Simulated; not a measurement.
C: alloy series

Take C in the diamond structure (space group Fd-3m, No. 227; a = 3.554 Å) as the base.

The other end (x = 1) is B in a hypothetical diamond structure (space group Fd-3m, No. 227), not boron's stable form: 8.20 Å³/atom, gap zero.

B replaces a fraction x of C; each row is one arrangement (x, atoms in the cell, starting space group or random), fully relaxed from diamond-lattice sites. All three candidates moved far from the ideal diamond sites on relaxing: (a) broke its B-B bonds and so lost the diamond network, while (b) keeps the network's connections, strongly distorted, with nearly flat boron layers.

The values are results of plane-wave PAW DFT at the PBEsol level (unnamed code 420 eV), no spin-orbit coupling, not measurements.

Candidates:
(a) x(B) = 0.5, 4 atoms, R-3m
(b) x(B) = 0.667, 6 atoms, P-3m1
(c) x(B) = 0.625, 8 atoms, Cm

Notes on the quantities. mixing energy: energy per atom relative to the mix of C and B, both in the diamond structure, so a negative value doesn't show stability against boron's stable form (to 0.01 eV only: unlike meshes or grids).

Q: Order them by mixing energy, highest first.

A: (b) x(B) = 0.667, 6 atoms, P-3m1 (-0.05 eV/atom), (a) x(B) = 0.5, 4 atoms, R-3m (-0.09 eV/atom), (c) x(B) = 0.625, 8 atoms, Cm (-0.34 eV/atom)

The k-mesh was thinned below the usual density for a cell of low symmetry. Each x is one ordered arrangement in a small cell, which overstates ordering effects compared with a random alloy. Relaxations keep the symmetry of their start, so a distortion to a lower symmetry is not found. Run without spin polarisation: B5C3 (odd electron count).
